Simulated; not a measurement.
Consider this model of liquid or glassy (it is in mid-quench) W₂₄C₁₂N₁₂. The frame is taken from the quench, at a set temperature of 2392 K (mean kinetic temperature of the ramp that ends there 2597 K), run with the CHGNet potential and a short-range wall. N atoms were pushed apart under 1.9 Å during the dynamics, to hinder bonds among them. The volume is set by the preparation, not predicted. It is a model cell: composition and starting density were chosen by hand, and all elements were melted together. Levels lie close to the Fermi energy in this frame, and no moments were tried. The stretch lasted under a few ps.

```xyz
48
Lattice="8.2304 0.0000 0.0000 0.0000 8.2304 0.0000 0.0000 0.0000 8.2304" Properties=species:S:1:pos:R:3 pbc="T T T"
W      6.3659     0.4555     1.6574
W      2.6724     7.6704     0.1322
W      5.9968     3.8813     1.0033
W      0.7193     6.2201     6.5472
W      3.6116     1.1633     6.4263
W      5.6310     2.5028     5.4707
W      0.3284     0.7669     8.1182
W      7.0558     2.6689     3.1856
W      7.2850     8.1645     5.6034
W      7.8509     6.2013     3.6412
W      4.8985     6.5086     7.7181
W      4.4428     3.7598     3.3628
W      0.1973     3.1747     5.5559
W      3.2842     4.7614     0.3763
W      3.2284     1.9133     1.0397
W      7.3065     6.3009     1.0046
W      3.0531     7.1053     5.2670
W      0.6769     3.3172     1.1426
W      4.7293     0.7492     3.7459
W      1.6412     2.2860     3.4330
W      3.0330     4.1977     5.2740
W      4.6572     6.3918     2.0163
W      2.1443     5.4309     2.8257
W      5.7375     5.4126     4.9257
C      7.6660     2.8457     7.8846
C      4.4936     3.5619     7.1273
C      7.1271     1.9325     6.8593
C      0.9364     6.5897     1.7076
C      2.7667     5.8642     6.9555
C      1.5549     0.1461     6.6910
C      2.8364     7.7062     3.3277
C      4.8311     7.7504     5.6912
C      2.6792     0.1630     2.2138
C      4.6938     2.3504     7.5843
C      2.5878     3.5198     1.9980
C      6.2137     4.9721     2.7678
N      6.4758     7.6015     3.1889
N      1.6937     3.2193     7.4841
N      7.2546     4.9756     5.6988
N      7.1820     7.1578     7.4432
N      4.5607     0.0122     0.6309
N      0.0250     1.3951     4.3578
N      1.4256     5.4595     4.9302
N      5.1146     2.1890     2.2528
N      3.4080     2.1924     4.6940
N      0.2255     4.0684     3.5920
N      0.3133     1.1727     2.0208
N      3.9873     5.5325     3.7786
```

The numbers are results of PBE, scalar-relativistic without spin-orbit coupling (plane waves to 420 eV, PAW), not measurements. Sampling: one k-point at (1/4, 1/4, 1/4); Fermi-Dirac width 0.1 eV; no spin polarisation. One k-point is coarse where levels lie close to the Fermi energy, as here: forces can move by some tenths of an eV/Å on a denser mesh.

Task: What static pressure (without the ions' kinetic part) does the frame have on this sampling and cutoff?

Result: 5.72 GPa

Task: Give the DFT forces beside those of the CHGNet potential, and the mean absolute difference of the components.

Result: 
```
atom     Fx     Fy     Fz  Fx CHGNet  Fy CHGNet  Fz CHGNet
----  -----  -----  -----  ---------  ---------  ---------
W1    -0.05   2.37  -1.28      -0.05       2.15      -1.69
W2    -1.96  -1.60   2.22      -1.86      -2.11       1.55
W3    -0.50  -0.17  -3.20      -0.74      -1.11      -2.47
W4    -1.27   0.74   0.99      -1.99       0.64       1.22
W5    -2.01  -2.12  -0.51      -2.24      -1.32       0.31
W6     0.53   1.39   2.17       0.61       1.23       1.82
W7    -1.86   1.25   0.86      -2.51       0.86       1.34
W8    -0.56  -1.86  -0.35       0.35      -0.83      -0.19
W9    -1.80   1.43  -0.21      -1.29       1.89       0.30
W10    1.56  -0.85   1.00       2.11      -1.27       0.62
W11    2.20   0.24  -3.89       2.07       1.73      -3.72
W12    2.52  -3.61  -3.50       0.44      -4.10      -3.76
W13   -0.50   0.94   2.53       0.20       0.60       1.58
W14   -0.80  -2.71  -2.02      -1.57      -3.45      -1.43
W15    2.53  -0.80  -1.09       1.45      -1.34      -1.40
W16    1.38  -2.77  -1.91       0.74      -1.32      -0.59
W17   -2.53  -1.62   0.08      -2.32      -1.89      -0.49
W18   -0.12   0.00  -0.82      -0.08       0.42      -0.79
W19    0.69  -1.76   1.30      -0.22      -1.47       0.84
W20   -1.68  -0.69   0.28       0.01      -0.90       0.21
W21   -1.56  -0.28   5.57      -1.22      -0.10       5.05
W22    0.39   2.51   1.89       0.86       1.35       1.01
W23    0.30   0.14   1.17      -1.43       0.06       0.68
W24   -3.65   2.38   0.26      -5.12       2.76      -0.11
C25   -2.83  -1.32  -1.78      -2.82      -1.63      -1.67
C26   -0.98   4.35  -1.14      -0.63       4.39      -1.72
C27    1.17   1.01   0.14       1.66      -0.18       0.18
C28   -0.57  -0.82  -0.56      -0.47      -0.20       0.00
C29    1.55   0.18   1.58       0.87       0.15       0.70
C30    0.53  -1.53  -2.58       1.22      -0.94      -2.40
C31    0.41   0.04   0.86       0.52      -0.86       1.73
C32    3.88   0.96   0.56       3.80       0.21       0.57
C33   -0.04   2.35  -2.04       0.10       2.60      -1.88
C34    1.01  -1.60   2.34       1.28      -2.12       3.78
C35    0.51   1.69   0.32       0.62       1.44       1.15
C36    0.85   0.17  -0.58       0.97       0.62      -0.42
N37   -0.74   0.36   1.79      -0.42       0.03       1.49
N38    0.49  -0.07   0.03       0.68       0.44       0.90
N39    4.96  -2.30   2.44       6.27      -2.04       2.87
N40    0.42   0.70  -1.00       0.29       0.89      -0.74
N41    1.58  -1.29   0.25       1.42      -0.34      -0.31
N42    0.27   0.24   2.10      -0.23       0.40       2.17
N43    0.61   1.44  -1.57       0.91       1.03      -1.88
N44    0.63  -1.17  -1.54       0.89      -1.18      -2.28
N45   -0.63   0.89  -0.73      -0.19       0.16      -0.67
N46    0.47  -2.23  -0.73       0.72      -1.18      -1.15
N47   -1.27   2.23  -1.43      -1.56       2.10      -2.18
N48   -3.54   3.17   1.76      -2.07       3.72       1.88
```
(forces in eV/Å)
Mean absolute difference 0.498 eV/Å against an r.m.s. DFT component of 1.74 eV/Å.
